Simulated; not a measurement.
Point defect Al on the Ti site (Al_Ti) in TiAl (P4/mmm)

Calculation: PBE, PAW (plane waves to 420 eV). Set-up: 36-site cell; 4×4×5 shifted k-points; start: the Ti site; no Hubbard U; energies good to tenths of an eV; the relaxation kept the symmetry of the starting site.

The four nearest neighbours after relaxation, in Å (Al atoms follow closely, at 2.87): of the Al atom: Ti 2.75, Ti 2.75, Ti 2.75, Ti 2.75.

Formation energies E_f are those of the neutral cell. Chemical conditions: Al-rich (Δμ(Al) = -0.48 eV, Δμ(Ti) = -0.33 eV, bounded by TiAl2 (I4_1/amd); only phases computed here count, gases as isolated molecules at 0 K); Ti-rich (Δμ(Al) = -0.65 eV, Δμ(Ti) = -0.16 eV, bounded by Ti3Al (P6_3/mmc); only phases computed here count, gases as isolated molecules at 0 K). Reference phases: Al: fcc Al, Ti: hcp Ti.

```csv
charge,moment (μB),largest move off a lattice site (Å),"E_f, Al-rich (eV)","E_f, Ti-rich (eV)"
0,not spin-polarised,0.07,0.30,0.65
```

All states together cost roughly 4 core-minutes.
